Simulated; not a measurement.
Band offsets of GaP less AlP at a (11-20) junction, both in the wurtzite type (AlP and GaP held in this type, which need not be the stable form) on the lattice of AlP, plain interfaces, from a 7/7 superlattice relaxed at PBE. Every level ran on that geometry; hybrids on coarser meshes.

Methods: PBE (plane waves to 420 eV, PAW); HSE06 (plane waves to 420 eV, PAW). Geometries and values that name no level are of the first. Scalar-relativistic, without spin–orbit coupling; PBE gaps are too small against experiment. Its k-point mesh 4×4×1, Fermi–Dirac width 0.01 eV. HSE06 ran on meshes of its own (3×3×5, 3×3×1); its edges and gaps are taken over the mesh and over extra points off it, mostly where PBE has its edges.

| level | valence offset (eV) | conduction offset (eV) | alignment |
|---|---|---|---|
| PBE | +0.46 | – | – |
| HSE06 edges, PBE line-up | ? | ? | ? |
| HSE06 | ? | ? | – |

Q: What belongs in the gaps?

A: 
- HSE06 edges, PBE line-up, valence offset (eV): +0.50
- HSE06 edges, PBE line-up, conduction offset (eV): -0.13
- HSE06 edges, PBE line-up, alignment: type I
- HSE06, valence offset (eV): +0.50
- HSE06, conduction offset (eV): -0.13

Against the last row, PBE's valence offset differs by -0.04 eV (PBE less that row).
